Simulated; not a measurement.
Results of r²SCAN (plane waves, PAW) for GaSe (P-6m2, No. 187).

Run with plane-wave cutoff 560 eV, 12×12×2 k mesh (along the axes of the cell as run), Fermi–Dirac smearing 0.01 eV, scalar-relativistic PAW data made under PBE.

Cell (relaxed at this level):

```cif
data_Ga4Se4
_chemical_formula_sum 'Ga4 Se4'
_space_group_name_H-M_alt 'P 1'
_space_group_IT_number 1
_cell_length_a 3.77211
_cell_length_b 3.77211
_cell_length_c 16.66638
_cell_angle_alpha 90.000
_cell_angle_beta 90.000
_cell_angle_gamma 120.000
loop_
_space_group_symop_operation_xyz
  'x, y, z'
loop_
_atom_site_label
_atom_site_type_symbol
_atom_site_fract_x
_atom_site_fract_y
_atom_site_fract_z
_atom_site_occupancy
Ga1 Ga 0.00000 0.00000 0.07318 1
Ga2 Ga 0.00000 0.00000 0.92682 1
Ga3 Ga 0.66667 0.33333 0.42682 1
Ga4 Ga 0.66667 0.33333 0.57318 1
Se1 Se 0.66667 0.33333 0.85766 1
Se2 Se 0.66667 0.33333 0.14234 1
Se3 Se 0.33333 0.66667 0.64234 1
Se4 Se 0.33333 0.66667 0.35766 1
```

### Question
Predict the band gap.

### Answer

band gap: 1.59 eV (direct)

Note: the volume lies 6 % above that of the published cell; the cell has widely spaced layers and the level no dispersion term, so their spacing and the moduli can rest on weak binding.

Spin–orbit coupling is not included.

Computed values are for the static lattice.

Cost on a shared machine: very roughly 6 core-minutes.
